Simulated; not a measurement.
The parent structure is AlAs in the zinc blende structure (space group F-43m, No. 216; a = 5.6743 Å).

It is then changed as follows: the cell is scaled by 0.9821 in all directions; the atoms relax in the strained cell.

Levels (PAW, earlier PAW set): PBEsol (420 eV, no spin-orbit coupling); r2SCAN (500 eV, no spin-orbit coupling); HSE06 (420 eV, no spin-orbit coupling); PBEsol+SOC (420 eV, noncollinear with spin-orbit coupling); HSE06+SOC (420 eV, spin-orbit coupling included).

At the geometry relaxed with PBEsol, these levels gave the following band gaps, in shuffled order: (a) 2.00 eV, (b) 1.15 eV, (c) 1.89 eV, (d) 1.25 eV, (e) 1.73 eV.

Match each gap to its level.

(a) HSE06; (b) PBEsol+SOC; (c) HSE06+SOC; (d) PBEsol; (e) r2SCAN.

Single points use the geometry relaxed with PBEsol. The hybrid gap comes from the SCF mesh plus the semilocal run's edge points and a few special points and is an upper bound. Differences between runs with and without spin-orbit coupling are approximate. Whether these cells are dynamically stable was not tested.
